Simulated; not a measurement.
Input:

```
AlSb
1.0
    0.00000     2.94051     2.94051
    2.94051     0.00000     2.94051
    2.94051     2.94051     0.00000
Al Sb
1 1
Direct
  0.00000   0.00000   0.00000
  0.75000   0.75000   0.75000
```

Calculation: PBEsol with spin-orbit coupling, rigid bands (plane waves, PAW). Condition of this run: hydrostatic pressure 10 GPa (the target of the relaxation), with the zincblende phase kept, though real AlSb turns into a denser, metallic phase below this pressure. Geometry: cell and atoms relaxed with PBEsol, then loaded as said.

Task: What conductivity effective mass do dilute holes have at 300 K?

Result: 0.36 mₑ.

Task: What conductivity effective mass do dilute electrons have at 300 K?

Result: 0.34 mₑ.

Task: And the band gap?

Result: 0.64 eV at this level; semilocal functionals usually fall short of the measured gap.

Rigid bands, one relaxation time for all states, no polarons.
